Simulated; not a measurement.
Consider MgTe in the zinc blende structure (space group F-43m, No. 216; a = 6.509 Å). Axes: x, y, z lie along the cube axes.

The values are results of PBE (PAW; 420 eV plane waves; no SOC), not measurements.

For the base:

| Quantity | Result |
|---|---|
| Valence-band top at Γ | 0.00, 0.00, 0.00 eV |

Now apply this change: tensor shear ε_xy = +1.43 % (engineering shear γ = 0.0286), atoms relaxed at fixed cell.

Task: What does the calculation give for the energy relative to the base after the change?

Result: The energy increases by 1.5 meV/atom.

Task: How does this affect the valence-band top at Γ?

Result: The valence-band top at Γ (three highest levels, from the VBM) becomes 0.00, -0.09, -0.16 eV (base: 0.00, 0.00, 0.00 eV).

Spin-orbit coupling, missing from the scalar runs, can matter with Te. The levels and masses belong to the bands next to the band gap. The cells carry an imposed strain or load. No phonon test of stability was made.
